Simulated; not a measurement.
cubic perovskite SrTiO3, (001) cell, strained to SrTiO3 -2.0% (untilted and non-polar, as the cell's symmetry holds it, where a distortion can lie lower; held in plane at the lattice of SrTiO3 strained by -2 %): strain -2.00 and -2.00 % in plane, +1.35 % along the normal after relaxing.

```yaml
crystal:
  lattice:
    - [3.85774, 0.00000, 0.00000]
    - [0.00000, 3.85774, 0.00000]
    - [0.00000, 0.00000, 3.98948]
  atoms:
    - { symbol: Sr, position: [0.00000, 0.00000, 0.00000] }
    - { symbol: O, position: [0.50000, 0.50000, 0.00000] }
    - { symbol: Ti, position: [0.50000, 0.50000, 0.50000] }
    - { symbol: O, position: [0.50000, 0.00000, 0.50000] }
    - { symbol: O, position: [0.00000, 0.50000, 0.50000] }
```

Methods: PBE (plane waves to 420 eV, PAW); PBE with spin-orbit coupling (plane waves to 420 eV, PAW); HSE06 (plane waves to 420 eV, PAW); HSE06 with spin-orbit coupling (plane waves to 420 eV, PAW). Geometries and values that name no level are of the first. Values not marked SOC have no spin–orbit coupling; the runs are not spin-polarised; PBE gaps are too small against experiment. Its k-point mesh 8×8×8, Fermi–Dirac width 0.01 eV. HSE06 ran on meshes of its own (5×5×5, 4×4×4); its edges and gaps are taken over the mesh and over extra points off it, mostly where PBE has its edges.

All levels ran on one geometry.

```json
[
 {"level": "PBE", "mesh": "8×8×8", "gap (eV)": "1.82", "valence edge over the mean potential (eV)": "6.17", "conduction edge (eV)": "8.00"},
 {"level": "HSE06", "mesh": "5×5×5", "gap (eV)": "3.29", "valence edge over the mean potential (eV)": "5.14", "conduction edge (eV)": "8.43"},
 {"level": "PBE+SOC", "mesh": "8×8×8", "gap (eV)": "1.81", "valence edge over the mean potential (eV)": "6.17", "conduction edge (eV)": "7.99"},
 {"level": "HSE06+SOC", "mesh": "4×4×4", "gap (eV)": "3.26", "valence edge over the mean potential (eV)": "5.14", "conduction edge (eV)": "8.41"}
]
```
